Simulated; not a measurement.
Start of a relaxation of Sb2Te3 on MgI2 (MgI2 octahedral (1T); facing atoms over hollows or bridges; layers strained to one cell):

```xyz
8
Lattice="4.1333 0.0000 0.0000 -2.0667 3.5795 0.0000 0.0000 0.0000 31.9000" Properties=species:S:1:pos:R:3 pbc="T T T"
I      2.0667     1.1932     9.0000
Mg     0.0000     0.0000    10.7000
I      0.0000     2.3864    12.4000
Te     0.0000     0.0000    15.5000
Sb     2.0667     1.1932    17.2000
Te     0.0000     2.3864    19.2000
Sb     0.0000     0.0000    21.2000
Te     2.0667     1.1932    22.9000
```

These are PBE+D3(BJ) (plane waves to 420 eV, PAW) values and carry that method's errors. Spin–orbit coupling is left out. Its k-point mesh 9×9×1, Fermi–Dirac width 0.01 eV. A dipole correction is on.

Held fixed: the whole cell; free forces relaxed under 0.012 eV/Å.

What does it relax into, and how much energy is released?

The energy falls by 0.048 eV, and the end has space group P3m1, which the start had and the run cannot lower; the largest move of an atom within the cell is 0.213 Å (I3).

```xyz
8
Lattice="4.1333 0.0000 0.0000 -2.0667 3.5795 0.0000 0.0000 0.0000 31.9000" Properties=species:S:1:pos:R:3 pbc="T T T"
I      2.0667     1.1932     8.8303
Mg     0.0000     0.0000    10.5100
I      0.0000     2.3864    12.1873
Te     0.0000     0.0000    15.5273
Sb     2.0667     1.1932    17.2878
Te     0.0000     2.3864    19.3122
Sb     0.0000     0.0000    21.3411
Te     2.0667     1.1932    23.1039
```
